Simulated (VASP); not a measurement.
# GaSb: stress against strain

GaSb (zinc blende, F-43m, 27.682 Å³/atom and stress up to 0.12 GPa in the relaxed cell, cube axes along x, y and z) under a strain ε along a cube axis (axis z), the other axes held. LDA in VASP (plane waves, PAW), 480 eV, 10×10×10 Γ-centred mesh, Gaussian smearing 0.05 eV; ions are relaxed, or left where forces stay under 0.02 eV/Å, within the symmetry of each cell. Stress is positive for a compressed cell.

Here s stands for strain and y for stress zz.

```csv
strain (%),stress zz (GPa)
-1.50,1.46
-1.00,1.01
-0.50,0.56
0.00,0.12
0.50,-0.31
1.00,-0.72
1.50,-1.13
3.00,?
```

Fit y of the 7 rows that show it with a straight line. Means: s 0, y 0.141. About the means, the sum of products is -6.0500 and the sum of squares of s is 7.0000; the slope is their ratio. Least squares gives y = 0.141 - 0.8643·s. Residuals (row less fit): 0.023, 0.005, -0.013, -0.021, -0.019, 0.003, 0.025; standard error 0.021 (degrees of freedom: 5). The slope gives the elastic constant C11 = 86.4 ± 0.8 GPa (± standard error of the fit, which holds the terms cut off).

What does the fit predict for y at s = 3.00, and how far is the calculated value from it?

y = 0.141 - 0.8643 × 3.0 = -2.452 GPa. The calculation gives -2.36 GPa, 0.092 GPa above the prediction (2.4 % of the range of y in the table). The row lies outside the fitted rows, so this is an extrapolation. From the scatter of the fitted rows alone, a prediction at this place has a standard error of 0.032 GPa, so the miss is 2.9 times that.

A polynomial of degree 2 through the 12 other runs of the series gives -2.34 there, so most of the miss is curvature that the fit leaves out. This level leaves no gap over 0.05 eV at strain 1.00, 1.50, 3.00 %. Spin-orbit coupling is left out, which can shift these values for the heavy elements here. Rows are the converged runs of the series near zero and its far end, less any whose ions stayed unrelaxed beside relaxed ones; series whose fitted rows scatter by over a few per cent of the range, as at a crossing or softening among them, aren't shown in this form. Most that stay on the fit to the last digits aren't either.
